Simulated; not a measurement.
## SnO under a change: uniaxial strain ε_xx = +2.40 %

Consider SnO (space group P4/nmm, No. 129; a = 3.837 Å, c = 4.759 Å; layered, stacked along the Cartesian z axis). Axes: x, y, z lie along a, b, c of the conventional cell.

Perturbation: uniaxial strain ε_xx = +2.40 %, all other strain components held at zero, atoms relaxed at fixed cell.

The values are results of PBE-D3(BJ) (plane waves to 420 eV, PAW, no spin-orbit coupling), not measurements. Γ-centred 12×12×10 mesh, Fermi–Dirac width 0.05 eV.

```csv
quantity,base,changed,shift
volume per atom,17.52 Å³,17.94 Å³,+0.42 Å³
space group,P4/nmm (No. 129),Pmmn (No. 59),–
energy relative to the base (free energy F),0 meV/atom,+2.8 meV/atom,+2.8 meV/atom
"pressure (mean of the normal stresses, compression positive)",0.0 GPa,-1.4 GPa,-1.4 GPa
band gap,zero,0.21 eV,–
gap character,–,"indirect, Γ–X (20 % along) → S",–
largest internal atomic displacement,–,0.022 Å,–
"stress (xx, yy, zz, yz, xz, xy; compression positive) (rough)",–,"(-2.1, -1.9, -0.3, 0.0, 0.0, 0.0) GPa",–
```

Cost of the whole job for the changed cell (relaxation, final SCF and bands): about 2.8 core-minutes (a rough figure).

Without a gap, meshes like the base's 12×12×10 leave anisotropic stresses uncertain by several tenths of a GPa, and small strain energies with them. No phonon test of stability was made. All final runs are without spin polarisation. A zero or small gap of SnO can be the functional's error rather than a property of the material. Labels are those of the standard path for the cell's own space group.

The program is a first-principles code.
